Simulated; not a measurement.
**Effect of isotropic strain +4.04 % on SiC**

The reference is SiC (space group P6_3mc, No. 186; a = 3.0778 Å, c = 10.0773 Å).

Perturbation: every lattice vector is stretched by 4.04 %, atoms relaxed at fixed cell.

Calculations: Kohn–Sham DFT with the r2SCAN functional, run with PAW and 500 eV plane waves, no spin-orbit coupling, earlier PAW set. Settings: 12×12×4 k-points, 0.05 eV Fermi–Dirac smearing.

The volume per atom increases by 1.304 Å³ to 11.64 Å³ and the space group is still P6_3mc (No. 186). The shortest interatomic distance grows by 7.6 pm (188.3 pm → 195.9 pm) and the energy goes up by 96 meV/atom. The band gap drops by 0.07 eV (2.60 eV → 2.53 eV) and the gap character is still indirect, Γ → M. The width of the top valence band shrinks by 0.184 eV (2.56 eV → 2.37 eV) and the electron mass (principal values) changes from 0.28, 0.31, 0.54 mₑ (at M) to 0.28, 0.30, 0.67 mₑ (at M). The valence-band top at Γ (three highest levels, from the VBM) becomes 0.00, 0.00, -0.04 eV (base: 0.00, 0.00, -0.05 eV).

Final structure:

```
SiC
1.0
    3.20210     0.00000     0.00000
   -1.60105     2.77310     0.00000
    0.00000     0.00000    10.48446
Si C
4 4
Direct
  0.00000   0.00000   0.00024
  0.00000   0.00000   0.50024
  0.66667   0.33333   0.75036
  0.33333   0.66667   0.25036
  0.00000   0.00000   0.81289
  0.00000   0.00000   0.31289
  0.66667   0.33333   0.56214
  0.33333   0.66667   0.06214
```

Effective masses come from finite differences of ±0.01 Å⁻¹. Stability against distortions was not tested.
